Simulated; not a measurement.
Band offsets of HgTe less CdTe at a (111) junction, both in the zinc blende type on the lattice of InSb, plain interfaces, from a 4/8 superlattice relaxed at PBE. Every level ran on that geometry; hybrids on coarser meshes.

Levels used, each named beside its values: PBE (plane waves to 420 eV, PAW); HSE06 (plane waves to 420 eV, PAW); HSE06 with spin-orbit coupling (plane waves to 420 eV, PAW). Geometries and values that name no level are of the first. Values not marked SOC have no spin–orbit coupling. Its k-point mesh 9×9×1, Fermi–Dirac width 0.01 eV. HSE06 ran on meshes of its own (6×6×2, 6×6×1); its edges and gaps are taken over the mesh and over extra points off it, mostly where PBE has its edges.

```tsv
level	valence offset (eV)	conduction offset (eV)	alignment
HSE06	+0.48	–	–
HSE06+SOC	+0.40	–	–
```

Task: Why is no conduction offset or type of alignment given?

Result: HgTe is a semimetal with inverted bands. Its valence and conduction bands touch, so it has no gap to line up with that of CdTe, and only the valence offset is given.
